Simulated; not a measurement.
Lattice parameter a of rock-salt GaN (model structure) (like a known high-pressure phase) at several levels of theory

No measured value is used here.

```json
[
 {"level (code)": "LDA", "value (Å)": "___"},
 {"level (code)": "PBE", "value (Å)": "4.268"},
 {"level (code)": "PBEsol", "value (Å)": "4.220"},
 {"level (code)": "PBE-D3(BJ)", "value (Å)": "___"},
 {"level (code)": "PBE-D4", "value (Å)": "4.220"},
 {"level (code)": "rVV10", "value (Å)": "4.303"},
 {"level (code)": "r²SCAN", "value (Å)": "4.217"}
]
```

Some entries are withheld; supply them.


- LDA, value (Å): 4.181
- PBE-D3(BJ), value (Å): 4.234

The program's density-functional and Hartree–Fock values are scalar-relativistic unless marked +SOC, with PAW data made under PBE.

A model structure was made by putting elements into a prototype or built by hand; it is no filed structure, need not be a known phase, and can be a saddle point held by its symmetry.
